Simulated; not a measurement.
Periodic model of Si(100)-2x1:H with two OH, 5 layers (cell 7.7 x 15.3 Å; k mesh 2x1x1). Geometries come from PBE-D3(BJ) (plane waves to 420 eV, PAW). The slab states were run without spin polarisation. Saddle heights at 0 K without zero-point terms (NEB or saddle search) between ends relaxed from single starting guesses; cell size not converged. The saddle order is not shown.

The reaction: the surface fragment of SiCl4 exchanges a second ligand with a neighbouring O-H group, starting from the surface left by an earlier step (SiCl4 exchanges a ligand with a surface O-H group and HCl forms), after HCl has left.

Question: The k mesh is made denser (doubled along each surface axis, or two more points from three on) for single points on the same geometries. What does that buy, and at what cost?

Answer: The barrier goes from 1.28 eV to 1.27 eV and the reaction energy from +0.29 eV to +0.29 eV, for roughly 3.0 times the cost of a single point.
